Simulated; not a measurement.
W on the (0001) surface of wurtzite GaN (2x2 Ga adatom at T4; a constructed slab, bottom: 3 H on 4 bottom sites), one in a cell of 36 Å², started at the site 'top Ga'

Host crystal: wurtzite GaN, with a band gap (PBE, scalar-relativistic without spin-orbit coupling).

Level of theory: PBE (plane waves to 420 eV, PAW).

Set-up: 45 atoms, 13.9 Å thick at the start with caps and adatoms under the adsorbate (thin: gaps and levels are the slab's own); mesh 4x4x1; 0.01 eV smearing; dipole correction on; 23 atoms held, the rest relaxed; symmetry of the start imposed; spin-polarised, ending with about 3.5 μB a cell, a value that depends on the mesh; orders that need a larger cell were not tried, no spin-orbit, no U, no dispersion correction. The slab shows no gap over 0.04 eV on its mesh. At the end it is bonded to 4 Ga. In PBE this state lies 0.51 eV over the lowest of the starts that converged ('over Ga at depth 1.7 Å #2', where the adsorbate broke or entered a bond of the host).

The energy of the end state, in which the adsorbate ended below the top plane of the host, against an atom of bcc W is 112.3 kcal/mol and the change of the step from the bottom to the top vacuum level, against the clean slab is -0.41 eV. The energy released by relaxation comes out as 2.64 eV. The height of the binding atom over the mean of the host atoms within 0.3 Å of the top one is -0.447 Å and the largest move of a host atom comes out as 1.13 Å. The caution is the clean host was not checked against rearrangement in a larger or rattled cell. The caution comes out as the host itself rearranges in this cell, so the energy holds part of a reconstruction. The note is in the relaxation the adsorbate left its starting site by 3.5 Å.

A negative adsorption energy means that the adsorbate is more stable on the surface than in its reference.
